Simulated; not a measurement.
**GaN under a change: holes 2.0×10^21 cm⁻³**

The reference is GaN (space group Pnma, No. 62; a = 6.0645 Å, b = 3.2955 Å, c = 5.4089 Å).

Now apply this change: 0.216 holes added to each cell, a density of 2.0×10^21 cm⁻³, with a uniform compensating background at fixed cell and a 300 K Fermi–Dirac width.

The values are results of PBE, scalar-relativistic without spin-orbit coupling, not measurements. Γ-centred 8×14×9 mesh, Fermi–Dirac width 0.0259 eV.

The gap between the host's bands rises by 0.07 eV, from 1.61 eV to 1.67 eV and the gap character remains direct at Γ. The largest internal atomic displacement comes out as 0.004 Å and the Fermi level relative to the doped band's edge (positive inside the band; to 0.05 eV) comes out as +0.25 eV.

Charged cell with a jellium background: band edges are those of the host's band count, and energies are not comparable with the neutral cell. Relaxations keep the symmetry of their start, so a distortion to a lower symmetry or another phase is not found. This Pnma cell is a hypothetical structure of GaN, relaxed at zero pressure from a generated prototype; the stable form is wurtzite.
